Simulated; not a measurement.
## ZnSe, point defects

Base system: an 8-atom supercell of ZnSe in the zinc blende structure (space group F-43m, No. 216; a = 5.733 Å) at its relaxed geometry.

One neutral defect a cell, atoms relaxed at fixed cell.

All numbers come from PBE (PAW; 420 eV plane waves; spin-orbit coupling left out), earlier PAW set.

```json
[
 {"change": "perfect supercell", "pressure": "0.0 GPa", "largest displacement of a host atom from its site in the perfect cell": "–"},
 {"change": "Se on a Zn site (antisite)", "pressure": "3.1 GPa", "largest displacement of a host atom from its site in the perfect cell": "0.30 Å"},
 {"change": "Zn vacancy", "pressure": "-2.1 GPa", "largest displacement of a host atom from its site in the perfect cell": "0.00 Å"},
 {"change": "Zn interstitial (started 2.48 Å from the nearest host atom)", "pressure": "7.7 GPa", "largest displacement of a host atom from its site in the perfect cell": "0.09 Å"},
 {"change": "Se vacancy, symmetric start", "pressure": "-2.9 GPa", "largest displacement of a host atom from its site in the perfect cell": "0.10 Å"}
]
```

Other magnetic orders, which the real material may have, were not ruled out. In so small a cell the defect repeats every few ångströms: this is an ordered compound, not a dilute defect. A case with no gap was solved on a k-mesh chosen for an insulator, which is coarse for it. Defects with a symmetric start kept the site's symmetry and may sit on a saddle; the others started slightly shaken. Starting moments died away, wholly or in part, for Se on a Zn site (antisite), Zn interstitial (started 2.48 Å from the nearest host atom) and Se vacancy; another magnetic solution may exist.
